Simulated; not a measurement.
rock salt SnTe, (001) cell, strained to BaS (held in plane at the lattice of BaS): strain +0.29 and +0.29 % in plane, -0.02 % along the normal after relaxing.

```yaml
crystal:
  lattice:
    - [4.54567, 0.00000, 0.00000]
    - [0.00000, 4.54567, 0.00000]
    - [0.00000, 0.00000, 6.40866]
  atoms:
    - { symbol: Sn, position: [0.00000, 0.00000, 0.00000] }
    - { symbol: Te, position: [0.50000, 0.50000, 0.00000] }
    - { symbol: Sn, position: [0.50000, 0.50000, 0.50000] }
    - { symbol: Te, position: [0.00000, 0.00000, 0.50000] }
```

Values marked by level come from PBE (plane waves to 420 eV, PAW); r2SCAN (plane waves to 500 eV, PAW); PBE with spin-orbit coupling (plane waves to 420 eV, PAW); HSE06 (plane waves to 420 eV, PAW). Geometries and values that name no level are of the first. Values not marked SOC have no spin–orbit coupling. Its k-point mesh 7×7×5, Fermi–Dirac width 0.01 eV. HSE06 ran on meshes of its own (5×5×3); its edges and gaps are taken over the mesh and over extra points off it, mostly where PBE has its edges. The gaps of the other levels also rest on points off the mesh: on the mesh points alone the gap would read 0.68 eV in PBE, 0.73 eV in r2SCAN, 0.52 eV in PBE+SOC and 1.13 eV in HSE06.

All levels ran on one geometry.

| level | mesh | gap (eV) | valence edge over the mean potential (eV) | conduction edge (eV) |
|---|---|---|---|---|
| PBE | 7×7×5 | 0.07 | – | – |
| r2SCAN | 7×7×5 | 0.20 | 1.15 | 1.36 |
| HSE06 | 5×5×3 | 0.31 | 1.03 | 1.34 |
| PBE+SOC | 7×7×5 | 0.09 | – | – |
